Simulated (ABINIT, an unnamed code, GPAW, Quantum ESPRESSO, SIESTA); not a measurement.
# One structure in several programs: a sheet of PtS2 (3 atoms in the cell)

Self-consistent single point.

```yaml
crystal:
  lattice:
    - [3.35403, 0.00000, 0.00000]
    - [-1.67701, 2.90467, 0.00000]
    - [0.00000, 0.00000, 16.79262]
  atoms:
    - { symbol: Pt, position: [0.00000, 0.00000, 0.50000] }
    - { symbol: S, position: [0.33333, 0.66667, 0.58315] }
    - { symbol: S, position: [0.66667, 0.33333, 0.41685] }
```

Shared settings, as the unnamed code writes them: kpoints.mp_grid.grid = 4 4 1; scf.occupations.method = fermi_dirac; scf.occupations.width = 0.1 eV. Potentials and cutoffs stand in the table.

| code | model | largest force (eV/Å) | gap on the mesh (eV) | cutoff |
|---|---|---|---|---|
| SIESTA | GGA PBE, numerical atomic orbitals DZP, PseudoDojo PBE standard norm-conserving potentials (rewritten from UPF to PSML) | 0.090 | 1.285 | grid 300 Ry |
| Quantum ESPRESSO | PBE, SSSP 1.1.2 efficiency (PBE) pseudopotentials | 0.525 | 1.404 | 40 Ry |
| unnamed code | PBE, default PAW files | 0.513 | 1.409 | 420 eV |
| GPAW | PBE, GPAW PAW datasets PBE (gpaw-data 1.0.1) | 0.476 | 1.370 | 600 eV |
| ABINIT | PBE, PAW (JTH v2.0 PBE PAW) | 0.428 | 1.353 | 21 Ha |

Gaps are read on the mesh. The denser 11 11 1 mesh gives larger gaps (below), so these values are not converged in the mesh.

On the unnamed code's run: spin-orbit coupling is off.

The spread over the programs that give each value: largest force within 0.435 eV/Å; gap on the mesh within 0.124 eV.

SIESTA uses small atom-centred bases, whose incompleteness enters pressures, forces and empty levels differently from a plane-wave cutoff. In the force vectors, SIESTA (by 0.404) lies more than 0.08 eV/Å from the median of the plane-wave programs.

On the base mesh (11 11 1) the same programs gave: unnamed-code gap on the mesh 1.437 eV; Quantum ESPRESSO gap on the mesh 1.435 eV; ABINIT gap on the mesh 1.396 eV; SIESTA gap on the mesh 1.340 eV.

The starting cell was generated: these elements placed on a structure prototype, without a prior relaxation; it need not be a known phase or ordering of this composition. Its unrelaxed lattice was rescaled in the plane by a random factor within 2.5 % of one. The stress shows the sheet to be compressed in the plane, so these gaps and forces are not those of relaxed PtS2.

Left out of this page: CP2K (on another mesh); Elk (not drawn, or without a comparable value).

Keys are those of the unnamed code.
